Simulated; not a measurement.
**VBiO4: response to strain**

Start from VBiO₄ (space group I4_1/a, No. 88; a = 5.1210 Å, c = 11.6231 Å). Axes: x, y, z lie along a, b, c of the conventional cell.

Strains are applied to the cell and any free atomic positions relax.

Method: r2SCAN, no spin-orbit coupling, earlier PAW set.

Notes on the quantities. pressure: mean of the normal stresses, compression positive.

| change | largest internal atomic displacement | volume per atom | pressure |
|---|---|---|---|
| base | – | 12.70 Å³ | 0.00 GPa |
| isotropic strain +1.48 % | 0.021 Å | 13.27 Å³ | -5.63 GPa |
| isotropic strain +5.16 % | 0.070 Å | 14.77 Å³ | -14.92 GPa |
| isotropic strain +5.34 % | [?] | 14.85 Å³ | [?] |
| uniaxial strain ε_xx = +3.53 % | 0.105 Å | 13.15 Å³ | -3.24 GPa |
| uniaxial strain ε_zz = +4.00 % | 0.031 Å | 13.21 Å³ | -4.41 GPa |

Problem. Complete the table.

Solution. 
- isotropic strain +5.34 %, largest internal atomic displacement: 0.072 Å
- isotropic strain +5.34 %, pressure: -15.24 GPa

No phonon test of stability was made. Seeded moments were not kept for the base. All final runs are without spin polarisation.
